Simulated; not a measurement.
Structures of equal composition on the (111)A surface of zinc-blende InP (In plane on top): 2x2 O adatom at H3; 2x2 O adatom at T4. The slabs share one bottom face, and each structure is named by its start. These are constructed structures in small cells; real faces may alloy, dewet or reconstruct in larger ones, and not all known structures of the face are among them. Slabs of about 14 Å with all that they carry, Fermi-Dirac smearing of 0.025 eV. Bottom of the slabs: H caps on 3 of the 4 sites. Relaxed from the named starts with such symmetry as they have, on meshes of like density; energies extrapolated to zero smearing; no spin-orbit coupling, no U. Spin-polarised runs, if any, are marked in brackets, and their order is one that fits the cell; the others ran without spin. Where a second, spin-polarised start was run, the lower counts.

Host crystal: zinc-blende InP, with a band gap (PBE, scalar-relativistic without spin-orbit coupling).

Calculation: PBE (plane waves to 420 eV, PAW).

Task: Rank these by energy per 1x1 cell (lowest first), as PBE gives it.

Result: 2x2 O adatom at T4 (0.000 eV [spin start, no net moment], relaxed far from the named start, with atoms moving by up to 1.3 Å, no gap over 0.04 eV on the mesh), 2x2 O adatom at H3 (0.049 eV [spin, 0.9 μB a cell], no gap over 0.04 eV on the mesh)
